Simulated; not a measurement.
# BAs, thickness series

The reference is BAs in the zinc blende structure (space group F-43m, No. 216).

```
CELL_PARAMETERS angstrom
      0.00000     2.40467     2.40467
      2.40467     0.00000     2.40467
      2.40467     2.40467     0.00000
ATOMIC_POSITIONS crystal
  As 0.75000 0.75000 0.75000
  B  0.00000 0.00000 0.00000
```

Cartesian axes are those of the cell as printed.

Free-standing slabs (2 atom(s) a layer) normal to [110] with 15 Å of vacuum; in-plane cell held at bulk.

All numbers come from DFT with PBE, PAW potentials and a 420 eV plane-wave cutoff, without spin-orbit coupling.

Notes on the quantities. excess energy per area of both faces: slab less bulk energy over the cell's area: twice a surface energy; uncertain by up to 0.06 J/m²; layer's space group: with vacuum.

| case | excess energy per area of both faces | thickness between the outermost nuclei | shortest interatomic distance | layer's space group |
|---|---|---|---|---|
| base | – | – | 2.083 Å | – |
| 1 layer | – | – | 1.880 Å | Pmm2 (No. 25) |
| 2 layers | 2.07 J/m² | 1.94 Å | 1.977 Å | Pmn2_1 (No. 31) |
| 3 layers | ___ | 3.78 Å | ___ | Pmm2 (No. 25) |
| 4 layers | 2.89 J/m² | 5.45 Å | 2.008 Å | Pmn2_1 (No. 31) |
| 5 layers | 2.94 J/m² | 7.16 Å | 2.010 Å | Pmm2 (No. 25) |
| 6 layers | 2.92 J/m² | 8.84 Å | 2.008 Å | Pmn2_1 (No. 31) |
| 7 layers | 2.93 J/m² | 10.55 Å | 2.009 Å | Pmm2 (No. 25) |

Task: Some entries are withheld; estimate them.

Result: 
- 3 layers, excess energy per area of both faces: 2.97 J/m²
- 3 layers, shortest interatomic distance: 2.041 Å

Slab and bulk use different k-meshes, which limits the precision of the excess energy. Stability against distortions was not tested. All final runs are without spin polarisation.
